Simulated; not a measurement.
# LiAlO2 (R-3m, No. 166; structure not from a measured cell)

These are PBE-D3(BJ) (plane waves, PAW) values and carry that method's errors.

Numerical settings: plane-wave cutoff 500 eV, 16×16×16 k mesh, Fermi–Dirac smearing 0.05 eV, scalar-relativistic PAW data made under PBE.

Cell (relaxed at this level):

```xyz
4
Lattice="1.3997 0.8081 4.7000 -1.3997 0.8081 4.7000 0.0000 -1.6162 4.7000" Properties=species:S:1:pos:R:3 pbc="T T T"
Li     0.0000     0.0000     0.0000
Al     0.0000     0.0000     7.0499
O      0.0000     0.0000     3.3771
O      0.0000     0.0000    10.7228
```

| Item | Value |
|---|---|
| band gap | 6.53 eV (on the SCF k mesh) |

Note: the relaxation could not lower the start's symmetry, so the cell can be a saddle point above a distorted one.

Computed values are for the static lattice.

It cost about 70 core-seconds (a rough figure) of CPU time.
